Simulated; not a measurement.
```
CELL_PARAMETERS angstrom
     21.00000     0.00000     0.00000
      0.00000    21.00000     0.00000
      0.00000     0.00000     7.10884
ATOMIC_POSITIONS crystal
  Sb 0.66198 0.50000 0.66711
  Sb 0.70752 0.61981 0.83289
  Sb 0.73963 0.50000 0.33288
  Sb 0.58099 0.64028 0.66711
  Sb 0.50000 0.73963 0.83288
  Sb 0.64028 0.58099 0.16711
  Sb 0.61981 0.70752 0.33289
  Sb 0.41901 0.64028 0.66711
  Sb 0.29248 0.61981 0.83289
  Sb 0.50000 0.66198 0.16711
  Sb 0.38019 0.70752 0.33289
  Sb 0.33802 0.50000 0.66711
  Sb 0.29248 0.38019 0.83289
  Sb 0.35972 0.58099 0.16711
  Sb 0.26037 0.50000 0.33288
  Sb 0.41901 0.35972 0.66711
  Sb 0.50000 0.26037 0.83288
  Sb 0.35972 0.41901 0.16711
  Sb 0.38019 0.29248 0.33289
  Sb 0.58099 0.35972 0.66711
  Sb 0.70752 0.38019 0.83289
  Sb 0.50000 0.33802 0.16711
  Sb 0.61981 0.29248 0.33289
  Sb 0.64028 0.41901 0.16711
```

Levels: PBE (plane waves to 420 eV, PAW); the program with PBE with spin-orbit coupling; r2SCAN (plane waves to 500 eV, PAW). Unmarked values and the geometry are of the first. Mesh 1×1×6. No spin polarisation. Periodic along z alone, with about 11 Å of vacuum beside it. A hypothetical model, rolled from the flat sheet. It keeps the symmetry and period of its start, so it need not be a minimum against all distortions. Values not marked SOC lack spin–orbit coupling. Buckling under compression is shut out by symmetry and the short period.

### Question
Give the properties of this body.

### Answer
| Quantity | Value |
|---|---|
| largest distance between nuclei across the axis | 10.06 Å |
| PBE gap | 1.14 eV, indirect, from Γ to k = 0.427 × 2π/c |
| electron mass along the axis (PBE) | 0.80 mₑ |
| hole mass along the axis (PBE) | 1.0 mₑ |
| valence and conduction edges under the vacuum level (PBE) | 4.73 and 3.59 eV |
| PBE+SOC gap at this geometry | 1.06 eV |
| r2SCAN gap at this geometry | 1.31 eV |
| axial stiffness dF/dε | 62 nN |
